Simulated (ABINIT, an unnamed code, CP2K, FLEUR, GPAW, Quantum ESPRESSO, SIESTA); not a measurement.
One structure in several programs: BaIn₃Pt (I4mm, 5 atoms in the cell)

Self-consistent single point.

```
BaIn3Pt
1.0
   -2.43916     2.43916     5.92728
    2.43916    -2.43916     5.92728
    2.43916     2.43916    -5.92728
Ba In Pt
1 3 1
Direct
  0.99738   0.99738   0.00000
  0.73808   0.23808   0.50000
  0.23808   0.73808   0.50000
  0.39890   0.39890   0.00000
  0.62757   0.62757   0.00000
```

All programs got the same cell, k-point mesh and kind of occupations (in the unnamed code's words: kpoints.mp_grid.grid = 5 5 5; scf.occupations.method = gaussian; scf.occupations.width = 0.05 eV); potentials, basis and cutoffs are each program's usual ones.

| code | model | pressure (GPa) | largest force (eV/Å) | k-points | cutoff |
|---|---|---|---|---|---|
| CP2K | LDA (Pade form), GPW, DZVP-MOLOPT-SR-GTH basis, GTH-PADE potentials (GTH_POTENTIALS) | -7.87 | 0.633 | 63 | grid 500 Ry |
| unnamed code | LDA (PW92), PAW files made with PBE | -5.90 | 0.160 | 18 | 420 eV |
| ABINIT | LDA (PW92), norm-conserving pseudopotentials (PseudoDojo nc-sr-04 LDA standard) | -5.94 | 0.160 | 18 | 84 Ry |
| FLEUR | LDA (Vosko-Wilk-Nusair), all-electron FLAPW (FLEUR), scalar-relativistic valence | – | 0.148 | 18 | Kmax 4.2 1/bohr |
| Quantum ESPRESSO | LDA (PZ), GBRV 1.5 ultrasoft (LDA) pseudopotentials | -6.69 | 0.171 | 18 | 40 Ry |
| SIESTA | LDA PW92, numerical atomic orbitals DZP, PseudoDojo LDA standard norm-conserving potentials (rewritten from UPF to PSML) | -3.75 | 0.211 | 63 | grid 350 Ry |
| GPAW | LDA (Perdew-Wang 92), GPAW PAW datasets LDA (gpaw-data 1.0.1) | -6.00 | 0.143 | 18 | 600 eV |

Size of the force on each atom (eV/Å): Sizes of forces hide their directions.

```
code                Ba1    In2    In3    In4    Pt5
----------------  -----  -----  -----  -----  -----
CP2K              0.095  0.381  0.381  0.633  0.223
unnamed           0.020  0.132  0.132  0.160  0.084
ABINIT            0.022  0.132  0.132  0.160  0.082
FLEUR             0.019  0.124  0.124  0.148  0.084
Quantum ESPRESSO  0.017  0.145  0.145  0.171  0.100
SIESTA            0.007  0.140  0.140  0.211  0.077
GPAW              0.002  0.126  0.126  0.143  0.116
```

A dash marks a value that a program does not give, or that is left out as unsure.

The spread over the programs that give each value: pressure within 4.12 GPa; largest force within 0.490 eV/Å.

The starting cell comes from a database of computed structures (which also holds hypothetical and non-ambient phases and stackings), without a prior relaxation at this level. Its lattice was rescaled by a random factor within 2.5 % of one. On the unnamed code's run: Spin-orbit coupling is off. Spin polarisation is off. In the base run, with a pressure of about -6 GPa the cell is away from its equilibrium volume at this level.

Problem. Why do the programs differ, and what cannot be compared?

Solution. Differences of this kind can come from the potentials, where these differ, and from what each basis and cutoff leave unconverged. The valence holds different numbers of electrons (CP2K 67, the unnamed code 67, ABINIT 67, FLEUR 65, Quantum ESPRESSO 65, SIESTA 67, GPAW 65). The zero of total energies and Fermi levels follows the potentials and each program's conventions, so they are not compared here. CP2K and SIESTA use small atom-centred bases, whose incompleteness enters pressures, forces and empty levels differently from a plane-wave cutoff. FLEUR treats all electrons, but the usual bases taken here (sphere radii, linearisation, local orbitals, empty states) were not tested for convergence, so the values are no reference for the others. The unnamed code's pressure is given at a fixed set of plane waves, as the other plane-wave codes print theirs. The same LDA comes in different parametrisations, which differ slightly. The programs reduce the same mesh by symmetry to different extents, which changes the work and not the result. In the pressure, CP2K (by 1.90) and SIESTA (by 2.23) lie more than 1 GPa from the median of the plane-wave programs. In the force vectors, CP2K (by 0.473) lies more than 0.08 eV/Å from the median of the plane-wave programs.

Left out of this page: Elk (not drawn, or without a comparable value).

Keys are those of the unnamed code.
